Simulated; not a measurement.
Consider the following.

```
CELL_PARAMETERS angstrom
      0.00685     2.20390     2.19529
      2.18723     0.00961     2.19253
      2.19209     2.20600     0.00475
ATOMIC_POSITIONS crystal
  N  0.00000 0.00000 0.00000
  Ta 0.50000 0.50000 0.50000
```

No spin polarisation.

Computed with PBE/PAW, no spin-orbit coupling. k-mesh 22×22×22 (Γ-centred); smearing 0.1 eV (Fermi–Dirac).

Problem. Predict the band gap, stress and space group.

Solution. The band gap is zero, the stress (xx, yy, zz, yz, xz, xy; compression positive) is (9.5, 5.5, 7.9, -0.2, -0.1, -0.3) GPa and the space group is P-1 (No. 2).

The cells carry an imposed strain or load. No phonon test of stability was made. The final runs are not spin-polarised. The cell was made from TaN in the rock salt structure (space group Fm-3m, No. 225) by this change: strain tensor (xx, yy, zz, yz, xz, xy) = (−1.02, −0.39, −0.78, +0.17, +0.05, +0.27) %. This is not the structure that TaN has at room temperature and ambient pressure.
